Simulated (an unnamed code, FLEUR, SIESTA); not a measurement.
## LaCoSi₃ (I4mm, 5 atoms in the cell) computed with different codes at matched settings

Self-consistent single point.

```xyz
5
Lattice="-2.0560 2.0560 4.7596 2.0560 -2.0560 4.7596 2.0560 2.0560 -4.7596" Properties=species:S:1:pos:R:3 pbc="T T T"
La     0.0000     0.0000     0.0472
Co     0.0000     0.0000     6.3011
Si     0.0000     0.0000     4.0485
Si     2.0560     0.0000     2.4884
Si     0.0000     2.0560     2.4884
```

Shared settings, as the unnamed code writes them: kpoints.mp_grid.grid = 5 5 5; scf.occupations.method = fermi_dirac; scf.occupations.width = 0.1 eV. Potentials and cutoffs stand in the table.

```json
[
 {"code": "unnamed code", "model": "PBEsol, PAW files made with PBE", "pressure (GPa)": "2.13", "largest force (eV/Å)": "0.079", "cutoff": "default"},
 {"code": "FLEUR", "model": "PBEsol, all-electron FLAPW (FLEUR), scalar-relativistic valence", "pressure (GPa)": "–", "largest force (eV/Å)": "0.085", "cutoff": "Kmax 4.2 1/bohr"},
 {"code": "SIESTA", "model": "GGA PBEsol, numerical atomic orbitals DZP, PseudoDojo PBEsol standard norm-conserving potentials (rewritten from UPF to PSML)", "pressure (GPa)": "3.78", "largest force (eV/Å)": "0.194", "cutoff": "grid 350 Ry"}
]
```

Size of the force on each atom (eV/Å): Sizes of forces hide their directions.

```
code      La1    Co2    Si3    Si4    Si5
------  -----  -----  -----  -----  -----
unnamed  0.064  0.021  0.079  0.061  0.061
FLEUR   0.071  0.021  0.085  0.067  0.067
SIESTA  0.124  0.094  0.174  0.194  0.194
```

A dash marks a value that a program does not give, or that is left out as unsure.

On the unnamed code's run: spin polarisation is off.

The spread over the programs that give each value: pressure within 1.65 GPa; largest force within 0.115 eV/Å.

SIESTA uses small atom-centred bases, whose incompleteness enters pressures, forces and empty levels differently from a plane-wave cutoff. FLEUR treats all electrons, but the usual bases taken here (sphere radii, linearisation, local orbitals, empty states) were not tested for convergence, so the values are no reference for the others. The unnamed code's pressure is given at a fixed set of plane waves, as the other plane-wave codes print theirs.

On the base mesh (8 8 8) the same programs gave: the unnamed code pressure 2.27 GPa; SIESTA pressure 3.89 GPa. The forces above are not converged with the 5 5 5 mesh: on 8 8 8, the unnamed code's force on Co is 0.085 eV/Å instead of 0.021 eV/Å. Close agreement between codes at one mesh does not show that the mesh is dense enough.

The starting cell comes from a database of computed structures (which also holds hypothetical and non-ambient phases and stackings), without a prior relaxation at this level. Its lattice was rescaled by a random factor within 2.5 % of one.

Keys are those of the unnamed code.
